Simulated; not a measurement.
## CsPbBr3, pressure series

The reference is CsPbBr3 in the cubic perovskite structure (space group Pm-3m, No. 221).

```
CsPbBr3
1.0
    5.87207     0.00000     0.00000
    0.00000     5.87207     0.00000
    0.00000     0.00000     5.87207
Cs Pb Br
1 1 3
Direct
  0.00000   0.00000   0.00000
  0.50000   0.50000   0.50000
  0.50000   0.00000   0.50000
  0.00000   0.50000   0.50000
  0.50000   0.50000   0.00000
```

Cell and atoms are relaxed at each pressure.

Calculations: PBEsol, no spin-orbit coupling.

Computed cases, in order: pressure −2 GPa; pressure −1 GPa; 0 GPa (base); pressure 0.3 GPa; pressure 0.7 GPa; pressure 1.5 GPa; pressure 3 GPa; pressure 5 GPa; pressure 7.5 GPa; pressure 10 GPa.

Question: Between which two neighbouring cases does the band gap open or close?

Answer: Between pressure 7.5 GPa (0.29 eV) and pressure 10 GPa (zero). The whole series: pressure −2 GPa: 1.86 eV; pressure −1 GPa: 1.63 eV; 0 GPa (base): 1.43 eV; pressure 0.3 GPa: 1.37 eV; pressure 0.7 GPa: 1.30 eV; pressure 1.5 GPa: 1.16 eV; pressure 3 GPa: 0.91 eV; pressure 5 GPa: 0.62 eV; pressure 7.5 GPa: 0.29 eV; pressure 10 GPa: zero.

A case with no gap was solved on a k-mesh chosen for an insulator, which is coarse for it. Spin-orbit coupling, missing from the scalar runs, can matter with Pb. Load acts through the strain it causes; cell and atoms are relaxed under it. No phonon test of stability was made. Competing high-pressure phases were not computed. All final runs are without spin polarisation. Many cubic perovskites are stable only at high temperature; tilts and polar distortions were not tested. This is not the structure that CsPbBr3 has at room temperature and ambient pressure. A zero or small gap of CsPbBr3 under pressure 7.5 GPa and CsPbBr3 under pressure 10 GPa can be the functional's error rather than a property of the material.
